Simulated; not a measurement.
The reference is Zn in the hcp (Mg type) structure (space group P6_3/mmc, No. 194; a = 2.647 Å, c = 4.679 Å).

The other end (x = 1) is Hg in the hcp (Mg type) structure (space group P6_3/mmc, No. 194; a model cell, its experimental status unchecked): 28.02 Å³/atom, gap zero; this end may not be an ambient phase.

Level of theory: r2SCAN, PAW, cutoff 500 eV, no spin-orbit coupling.

Base values:

```
Item                               Result
-----------------------------  ----------
Shortest interatomic distance  5.002 bohr
```

It is then changed as follows: a fraction x = 0.125 of the Zn sites is given to Hg, ordered in a cell of 8 atoms (starting symmetry Cmm2) and fully relaxed.

Tabulated Pauling electronegativity and covalent radius: Zn 1.65, 1.22 Å; Hg 2.00, 1.32 Å.

Starting cell:

```
CELL_PARAMETERS angstrom
      0.00000    -4.76328     0.00000
     -5.50016     0.00000     0.00000
      2.75008     0.00000    -4.86200
ATOMIC_POSITIONS crystal
  Zn 0.66667 0.62500 0.25000
  Zn 0.66667 0.12500 0.25000
  Zn 0.16667 0.37500 0.25000
  Zn 0.16667 0.87500 0.25000
  Zn 0.83333 0.62500 0.75000
  Zn 0.83333 0.12500 0.75000
  Hg 0.33333 0.37500 0.75000
  Zn 0.33333 0.87500 0.75000
```

### Question
What does the calculation give for the shortest interatomic distance after the change?

### Answer
The shortest interatomic distance drops by 0.209 bohr to 4.793 bohr.

### Question
Estimate the effect on the mixing energy.

### Answer
The mixing energy amounts to +0.05 eV/atom (to 0.01 eV only: unlike meshes or grids) (against an end that may be hypothetical).

### Question
What happens to the deviation of the volume from the linear?

### Answer
The deviation of the volume from the linear (Vegard-type) interpolation comes out as +0.7 %.

Each cell is one ordered arrangement of few atoms, which overstates ordering effects compared with a random alloy. With Hg present, leaving out spin-orbit coupling can change the band edges. No phonon test of stability was made.
